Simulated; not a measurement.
Functionals compared on a constructed model of the (111)B surface of zinc-blende InP (in the relaxation 3 In–P bonds formed), P-terminated, 2x2 In adatom at T4 (bottom of the slab: 3 H on 4 bottom sites), in the program (plane waves, PAW). The structure was relaxed with PBE; the other rows are single points on it. Cutoff 420 eV (500 eV for r2SCAN).

Set-up: 36 atoms, 15.1 Å thick at the start with caps and adatoms; mesh 3x3x1; 0.025 eV smearing; dipole correction on; 8 atoms held, the rest relaxed; held to the start's symmetry, so lower structures may exist; no spin, no spin-orbit, no U. In PBE it lies 0.06 eV a 1x1 cell over the lowest computed structure of the same composition (2x2 In adatom at H3). These notes are the PBE run's.

```
functional  gap of the slab on its k-mesh (eV)  highest filled level below the top vacuum level (eV)  rough cost of the single point
----------  ----------------------------------  ----------------------------------------------------  ------------------------------
PBE                                       0.25                                                  4.72                               –
r2SCAN                                    0.41                                                  4.89   around 8 core-minutes (rough)
```

The program is a code for electronic structure.
